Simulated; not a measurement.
InAs, response to strain

The parent structure is InAs in the zinc blende structure (space group F-43m, No. 216; a = 6.1096 Å). Axes: x, y, z lie along the cube axes.

Strains are applied to the cell and any free atomic positions relax; under biaxial strain the out-of-plane vector relaxes too.

All numbers come from r2SCAN, PAW, 500 eV (scalar-relativistic without spin-orbit coupling).

Notes on the quantities. energy relative to the base: free energy F.

| change | band gap | energy relative to the base | shortest interatomic distance |
|---|---|---|---|
| base | 0.08 eV | 0 meV/atom | 2.646 Å |
| biaxial strain +0.42 %, plane normal [111], relaxed out of plane | zero | +0.4 meV/atom | 2.647 Å |
| biaxial strain +0.83 %, plane normal [111], relaxed out of plane | zero | +1.5 meV/atom | 2.648 Å |
| biaxial strain +1.25 %, plane normal [111], relaxed out of plane | zero | +3.3 meV/atom | 2.649 Å |
| biaxial strain +1.67 %, plane normal [111], relaxed out of plane | zero | +5.8 meV/atom | 2.649 Å |
| biaxial strain +2.08 %, plane normal [111], relaxed out of plane | 0.05 eV | +8.9 meV/atom | 2.650 Å |
| biaxial strain +2.50 %, plane normal [111], relaxed out of plane | 0.06 eV | +13 meV/atom | 2.651 Å |

Whether these cells are dynamically stable was not tested. The final runs are not spin-polarised. Gaps under 0.05 eV, about the width of the smearing, are given as zero. The zero or small gap of InAs can change with the level of theory.
